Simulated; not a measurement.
Unnamed-code run on MnCrB2 (Amm2, 4 atoms in the cell): self-consistent single point.

Level of theory: PBEsol, PAW files made with PBE (plane waves; the unnamed code).

The change in words: lattice scaled by 0.98. Reference geometry:
```
MnCrB2
1.0
    2.93119     0.00000     0.00000
    0.00000     1.48429     3.87414
    0.00000    -1.48429     3.87414
Mn Cr B
1 1 2
Direct
  0.00000   0.14456   0.14456
  0.50000   0.85707   0.85707
  0.50000   0.56624   0.56624
  0.00000   0.43213   0.43213
```
Moments meant for the start (each program seeds them in its own way; μB, in the order of the atoms Mn Cr B B): 4.0 3.0 0.0 0.0.

Reference input (self-consistent single point, DFT, PBEsol, plane waves, PAW files made with PBE): kpoints.mp_grid.grid = 7 7 7; hamiltonian.xc = pbesol; hamiltonian.pseudopotentials = {kind: paw} (the program's default PAW files); magnetization.spin_polarized = true; scf.occupations.method = gaussian; scf.occupations.width = 0.1 eV. This run's input differs from it in these lines:

```diff
@@ -3,5 +3,5 @@
   lattice:
-    - [2.931190, 0.000000, 0.000000]
-    - [0.000000, 1.484290, 3.874145]
-    - [0.000000, -1.484290, 3.874145]
+    - [2.872566, 0.000000, 0.000000]
+    - [0.000000, 1.454604, 3.796662]
+    - [0.000000, -1.454604, 3.796662]
   atoms:
```

Output, abridged:

```
SCF iter   1: F=—  HF=-7533.839329 eV  |F-HF|=—  |Δ(HF+E_count)|=         —  Δρ=3.16e-1 (↑3.16e-1 ↓1.21e-1)  dr2=2.48e1  dr2_m=1.17e1  M=1.648 μB ∫|m|=1.797 μB  β_m=0.30  ethr=3.10e-3  ⟨swp⟩=5.0  Hψ=12339  notcnv=0
Mixer restart at iter 1: flushing history
all-band conjugate gradients solve this SCF's bands
preconditioner: auto → Kerker (q_TF=auto, 2.773 Å⁻¹)
spin=Collinear: Kerker preconditioning applied to the charge; magnetization (m = ρ↑ − ρ↓) channel mixes plain (no charge-response kernel on spin).
   [... lines left out ...]
SCF iter  13: F=—  HF=-7525.420676 eV  |F-HF|=—  |Δ(HF+E_count)|=   3.57e-9  Δρ=3.13e-6 (↑2.85e-6 ↓3.13e-6)  dr2=1.18e-8  dr2_m=3.20e-10  M=1.660 μB ∫|m|=1.800 μB  β_m=0.91  ethr=9.00e-11  ⟨swp⟩=2.0  Hψ=4937  notcnv=0  defer=274
SCF iter  14: F=-7525.420676 eV  HF=-7525.420676 eV  |F-HF|=7.65e-9  |Δ(HF+E_count)|=  3.91e-10  Δρ=2.33e-6 (↑2.33e-6 ↓2.24e-6)  dr2=7.98e-9  dr2_m=1.96e-11  M=1.660 μB ∫|m|=1.800 μB  ethr=3.39e-11  ⟨swp⟩=7.5  Hψ=11475  notcnv=0
SCF 1 converged in 14 iterations: F = -7525.420676 eV  dr2 = 7.98e-9
Magnetization: 1.6597 μB (18.3299 up, 16.6701 down)
Absolute magnetization: 1.7998 μB (∫|ρ↑−ρ↓|, with the PAW one-centre terms)
Spin contamination: 0.0573 ħ² per cell (⟨S²⟩ above its minimum at these occupations)
Per-site moments (μB) at R_I (Å): [(1.3491491563416338, 0.8781950241799451), (0.23332403472097568, 0.8753975285983845), (-0.024190474907499877, 0.7262725972570415), (-0.015258881345695014, 0.7262725972570415)]
Free energy (F): -7525.420676 eV
Internal energy: -7525.405601 eV  (E = F + TS)
E sigma→0 (E₀):  -7525.413138 eV
Entropy (-TS):   -0.015075 eV (-3.769 meV/atom)
Fermi energy:    18.830130 eV
--- Forces (eV/Å), atoms counted from 1 ---
  atom   1  Mn     0.00000000    -0.00000000    -0.31616902
   [... lines left out ...]
  atom   4  B      0.00000000    -0.00000000     0.12867918
--- Stress (GPa, compression-positive) ---
        9.122399       0.000000      -0.000000
        0.000000       4.850396       0.000000
       -0.000000       0.000000       6.199098
  P = ⅓ Tr σ = 6.7240 GPa (67.240 kbar)
  The stress holds the Pulay correction. Without it, at fixed plane waves, as pw.x and ABINIT print it: P = 6.4306 GPa
```

The run converged in 14 iterations. Against the reference run the free energy falls by 6.9 meV/atom, the pressure goes from -10.42 to 6.72 GPa, the largest force goes from 0.365 to 0.438 eV/Å and the size of the net moment goes from 0.49 to 0.41 μB/atom.

The starting cell comes from a database of computed structures (which also holds hypothetical and non-ambient phases and stackings), without a prior relaxation at this level. For this run, on top of that: lattice scaled by 0.98. The Mn and Cr moments were started parallel; an antiparallel order, which this cell also allows, was not tried. With a pressure of about 7 GPa the cell is away from its equilibrium volume at this level. The unnamed code's pressure includes its estimate of the finite-basis (Pulay) stress.

Keys are those of the unnamed code.
